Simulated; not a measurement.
Step 1 of the relaxation of Al vacancy + Sc on the Al site in fcc Al, charge 0: positions (Å) and forces (eV/Å). These are PBE, PAW (plane waves to 420 eV) values and carry that method's errors. 4×4×4 shifted k-points, no spin polarisation. The relaxation began from host sites. No random moves were made, so the site's symmetry is held.

```
107
Lattice="12.1259 0.0000 0.0000 0.0000 12.1259 0.0000 0.0000 0.0000 12.1259" Properties=species:S:1:pos:R:3:forces:R:3 pbc="T T T"
Sc     0.0000     2.0210     2.0210    0.0000   -0.2552   -0.2552
Al     2.0210     0.0000     2.0210    0.0826   -0.1767   -0.1462
Al     2.0210     2.0210     0.0000    0.0826   -0.1462   -0.1767
Al     0.0000     0.0000     4.0420    0.0000   -0.1286    0.0897
Al     0.0000     2.0210     6.0629    0.0000   -0.0032    0.0481
Al     2.0210     0.0000     6.0629   -0.0059    0.0112    0.0272
Al     2.0210     2.0210     4.0420    0.1258    0.0030    0.1271
Al     0.0000     0.0000     8.0839    0.0000    0.0076    0.0533
Al     0.0000     2.0210    10.1049    0.0000   -0.1669    0.2072
Al     2.0210     0.0000    10.1049   -0.1550   -0.0252    0.1430
Al     2.0210     2.0210     8.0839    0.0067    0.0036   -0.0050
Al     0.0000     4.0420     0.0000    0.0000    0.0897   -0.1286
Al     0.0000     6.0629     2.0210    0.0000    0.0481   -0.0032
Al     2.0210     4.0420     2.0210    0.1258    0.1271    0.0030
Al     2.0210     6.0629     0.0000   -0.0059    0.0272    0.0112
Al     0.0000     4.0420     4.0420    0.0000    0.1344    0.1344
Al     0.0000     6.0629     6.0629    0.0000   -0.0042   -0.0042
Al     2.0210     4.0420     6.0629   -0.0124   -0.0095    0.0250
Al     2.0210     6.0629     4.0420   -0.0124    0.0250   -0.0095
Al     0.0000     4.0420     8.0839    0.0000   -0.0114    0.0252
Al     0.0000     6.0629    10.1049    0.0000   -0.0086   -0.0030
Al     2.0210     4.0420    10.1049   -0.0063    0.0000   -0.0347
Al     2.0210     6.0629     8.0839   -0.0085   -0.0036   -0.0021
Al     0.0000     8.0839     0.0000    0.0000    0.0533    0.0076
Al     0.0000    10.1049     2.0210    0.0000    0.2072   -0.1669
Al     2.0210     8.0839     2.0210    0.0067   -0.0050    0.0036
Al     2.0210    10.1049     0.0000   -0.1550    0.1430   -0.0252
Al     0.0000     8.0839     4.0420    0.0000    0.0252   -0.0114
Al     0.0000    10.1049     6.0629    0.0000   -0.0030   -0.0086
Al     2.0210     8.0839     6.0629   -0.0085   -0.0021   -0.0036
Al     2.0210    10.1049     4.0420   -0.0063   -0.0347    0.0000
Al     0.0000     8.0839     8.0839    0.0000    0.0195    0.0195
Al     0.0000    10.1049    10.1049    0.0000    0.1719    0.1719
Al     2.0210     8.0839    10.1049    0.0048   -0.0178   -0.0024
Al     2.0210    10.1049     8.0839    0.0048   -0.0024   -0.0178
Al     4.0420     0.0000     0.0000    0.0049    0.0005    0.0005
Al     4.0420     2.0210     2.0210    0.0562    0.0046    0.0046
Al     6.0629     0.0000     2.0210    0.0000    0.0027    0.0017
Al     6.0629     2.0210     0.0000    0.0000    0.0017    0.0027
Al     4.0420     0.0000     4.0420    0.0082    0.0184   -0.0411
Al     4.0420     2.0210     6.0629   -0.0046   -0.0040   -0.0028
Al     6.0629     0.0000     6.0629    0.0000    0.0048    0.0002
Al     6.0629     2.0210     4.0420    0.0000   -0.0103   -0.0050
Al     4.0420     0.0000     8.0839   -0.0297    0.0038    0.0144
Al     4.0420     2.0210    10.1049   -0.0043   -0.0018    0.0156
Al     6.0629     0.0000    10.1049    0.0000    0.0063    0.0121
Al     6.0629     2.0210     8.0839    0.0000   -0.0065   -0.0050
Al     4.0420     4.0420     0.0000    0.0082   -0.0411    0.0184
Al     4.0420     6.0629     2.0210   -0.0046   -0.0028   -0.0040
Al     6.0629     4.0420     2.0210    0.0000   -0.0050   -0.0103
Al     6.0629     6.0629     0.0000    0.0000    0.0002    0.0048
Al     4.0420     4.0420     4.0420    0.0233   -0.0088   -0.0088
Al     4.0420     6.0629     6.0629   -0.0239   -0.0162   -0.0162
Al     6.0629     4.0420     6.0629    0.0000   -0.0055   -0.0075
Al     6.0629     6.0629     4.0420    0.0000   -0.0075   -0.0055
Al     4.0420     4.0420     8.0839    0.0020    0.0029   -0.0053
Al     4.0420     6.0629    10.1049   -0.0226   -0.0138    0.0206
Al     6.0629     4.0420    10.1049    0.0000   -0.0085    0.0032
Al     6.0629     6.0629     8.0839    0.0000   -0.0556    0.0209
Al     4.0420     8.0839     0.0000   -0.0297    0.0144    0.0038
Al     4.0420    10.1049     2.0210   -0.0043    0.0156   -0.0018
Al     6.0629     8.0839     2.0210    0.0000   -0.0050   -0.0065
Al     6.0629    10.1049     0.0000    0.0000    0.0121    0.0063
Al     4.0420     8.0839     4.0420    0.0020   -0.0053    0.0029
Al     4.0420    10.1049     6.0629   -0.0226    0.0206   -0.0138
Al     6.0629     8.0839     6.0629    0.0000    0.0209   -0.0556
Al     6.0629    10.1049     4.0420    0.0000    0.0032   -0.0085
Al     4.0420     8.0839     8.0839   -0.0558   -0.0008   -0.0008
Al     4.0420    10.1049    10.1049    0.0099    0.0002    0.0002
Al     6.0629     8.0839    10.1049    0.0000    0.0065    0.0633
Al     6.0629    10.1049     8.0839    0.0000    0.0633    0.0065
Al     8.0839     0.0000     0.0000   -0.0049    0.0005    0.0005
Al     8.0839     2.0210     2.0210   -0.0562    0.0046    0.0046
Al    10.1049     0.0000     2.0210   -0.0826   -0.1767   -0.1462
Al    10.1049     2.0210     0.0000   -0.0826   -0.1462   -0.1767
Al     8.0839     0.0000     4.0420   -0.0082    0.0184   -0.0411
Al     8.0839     2.0210     6.0629    0.0046   -0.0040   -0.0028
Al    10.1049     0.0000     6.0629    0.0059    0.0112    0.0272
Al    10.1049     2.0210     4.0420   -0.1258    0.0030    0.1271
Al     8.0839     0.0000     8.0839    0.0297    0.0038    0.0144
Al     8.0839     2.0210    10.1049    0.0043   -0.0018    0.0156
Al    10.1049     0.0000    10.1049    0.1550   -0.0252    0.1430
Al    10.1049     2.0210     8.0839   -0.0067    0.0036   -0.0050
Al     8.0839     4.0420     0.0000   -0.0082   -0.0411    0.0184
Al     8.0839     6.0629     2.0210    0.0046   -0.0028   -0.0040
Al    10.1049     4.0420     2.0210   -0.1258    0.1271    0.0030
Al    10.1049     6.0629     0.0000    0.0059    0.0272    0.0112
Al     8.0839     4.0420     4.0420   -0.0233   -0.0088   -0.0088
Al     8.0839     6.0629     6.0629    0.0239   -0.0162   -0.0162
Al    10.1049     4.0420     6.0629    0.0124   -0.0095    0.0250
Al    10.1049     6.0629     4.0420    0.0124    0.0250   -0.0095
Al     8.0839     4.0420     8.0839   -0.0020    0.0029   -0.0053
Al     8.0839     6.0629    10.1049    0.0226   -0.0138    0.0206
Al    10.1049     4.0420    10.1049    0.0063    0.0000   -0.0347
Al    10.1049     6.0629     8.0839    0.0085   -0.0036   -0.0021
Al     8.0839     8.0839     0.0000    0.0297    0.0144    0.0038
Al     8.0839    10.1049     2.0210    0.0043    0.0156   -0.0018
Al    10.1049     8.0839     2.0210   -0.0067   -0.0050    0.0036
Al    10.1049    10.1049     0.0000    0.1550    0.1430   -0.0252
Al     8.0839     8.0839     4.0420   -0.0020   -0.0053    0.0029
Al     8.0839    10.1049     6.0629    0.0226    0.0206   -0.0138
Al    10.1049     8.0839     6.0629    0.0085   -0.0021   -0.0036
Al    10.1049    10.1049     4.0420    0.0063   -0.0347    0.0000
Al     8.0839     8.0839     8.0839    0.0558   -0.0008   -0.0008
Al     8.0839    10.1049    10.1049   -0.0099    0.0002    0.0002
Al    10.1049     8.0839    10.1049   -0.0048   -0.0178   -0.0024
Al    10.1049    10.1049     8.0839   -0.0048   -0.0024   -0.0178
```

The cell's energy here lies 0.13 eV above the relaxed end, reached after 5 steps.
